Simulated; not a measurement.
We consider rutile IrO2, described by r²SCAN (plane waves, PAW).

Settings: plane-wave cutoff 560 eV, 12×12×18 k mesh (along the axes of the cell as run), Fermi–Dirac smearing 0.05 eV, no spin polarisation, scalar-relativistic PAW data made under PBE.

Properties against volume:

Shape and atoms are relaxed at each volume.

| V (Å³/atom) | P (GPa) | c (Å) | a (Å) |
|---|---|---|---|
| 10.187 | 13.08 | 3.139 | 4.413 |
| 10.399 | 6.17 | 3.150 | 4.450 |
| 10.611 | 0.00 | 3.161 | 4.488 |
| 10.823 | -5.52 | 3.173 | 4.524 |
| 11.036 | -10.44 | 3.184 | 4.560 |

Note: the bulk modulus comes from volumes at which shape and atoms were relaxed.
